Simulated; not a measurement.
Base system: AlP in the zinc blende structure (space group F-43m, No. 216; a = 5.470 Å). Axes: x, y, z lie along the cube axes.

The change: uniaxial stress, 5 GPa compression along z; all other stress components relax to zero.

Levels (PAW, earlier PAW set): PBEsol (420 eV, no SOC); r2SCAN (500 eV, without spin-orbit coupling).

The geometry is relaxed with PBEsol.

| Property | Value |
|---|---|
| PBEsol smallest direct gap | 2.91 eV |
| PBEsol electron mass | 0.85 mₑ along k, 0.28 mₑ across (at M) |
| PBEsol lowest conduction level above the VBM at special points | M 0.79 eV; S₀ 1.29 eV; S 1.29 eV; X 1.33 eV |
| PBEsol pressure | 1.67 GPa |

Problem. How does going to r2SCAN change the smallest direct gap, electron mass, lowest conduction level above the VBM at special points and pressure?

Solution. The smallest direct gap increases by 0.58 eV, from 2.91 eV to 3.49 eV; the electron mass changes from 0.85 mₑ along k, 0.28 mₑ across (at M) to 0.85 mₑ along k, 0.29 mₑ across (at M); the lowest conduction level above the VBM at special points becomes M 1.22 eV; S₀ 1.73 eV; S 1.73 eV; X 1.80 eV (PBEsol: M 0.79 eV; S₀ 1.29 eV; S 1.29 eV; X 1.33 eV); the pressure increases by 0.535 GPa to 2.20 GPa.

Single points use the geometry relaxed with PBEsol. Their cutoffs differ, which shifts pressures a little. Load acts through the strain it causes; cell and atoms are relaxed under it. Effective masses come from finite differences of ±0.01 Å⁻¹. Along k means along the line from Γ to the band edge. Beyond what the load breaks, stability against distortions was not tested. Labels are those of the standard path for the cell's own space group.
